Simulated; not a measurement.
The parent structure is AlN in the zinc blende structure (space group F-43m, No. 216; a = 4.403 Å). Axes: x, y, z lie along the cube axes.

All numbers come from PBE/PAW, no SOC.

Base values:

* **Volume per atom**: 10.67 Å³

Now apply this change: biaxial strain +1.25 %, plane normal [111], relaxed out of plane (Cartesian); in-plane vectors clamped, the third vector and the atoms free.

Question: What happens to the energy relative to the base and volume per atom?

Answer: The energy grows by 4.8 meV/atom; the volume per atom goes up by 0.22 Å³ to 10.89 Å³.

No phonon test of stability was made. This is not the structure that AlN has at room temperature and ambient pressure.
